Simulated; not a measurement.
**InAs, alloy series**

Start from InAs in the zinc blende structure (space group F-43m, No. 216; a = 6.186 Å).

The other end (x = 1) is InSb in the zinc blende structure (space group F-43m, No. 216): 36.52 Å³/atom, gap zero.

Sb replaces a fraction x of As; each row is one arrangement (x, atoms in the cell, starting space group or random), fully relaxed.

The values are results of PBE, PAW, 420 eV (no spin-orbit coupling), not measurements.

Candidates:
(a) x(Sb) = 0.25, 8 atoms, Pmm2
(b) x(Sb) = 0.333, 6 atoms, P3m1
(c) x(Sb) = 0.75, 8 atoms, I-42m

For the base:

Volume per atom: 29.59 Å³

**Question.** Order them by volume per atom, lowest first.

**Answer.** (a) x(Sb) = 0.25, 8 atoms, Pmm2 (31.22 Å³), (b) x(Sb) = 0.333, 6 atoms, P3m1 (31.85 Å³), (c) x(Sb) = 0.75, 8 atoms, I-42m (34.68 Å³)

Each cell is one ordered arrangement of few atoms, which overstates ordering effects compared with a random alloy. Spin-orbit coupling, missing from the scalar runs, can matter with Sb. Stability against distortions was not tested. The final runs are not spin-polarised. The zero or small gap of In4SbAs3, InAs, InSb and In3SbAs2 can change with the level of theory.
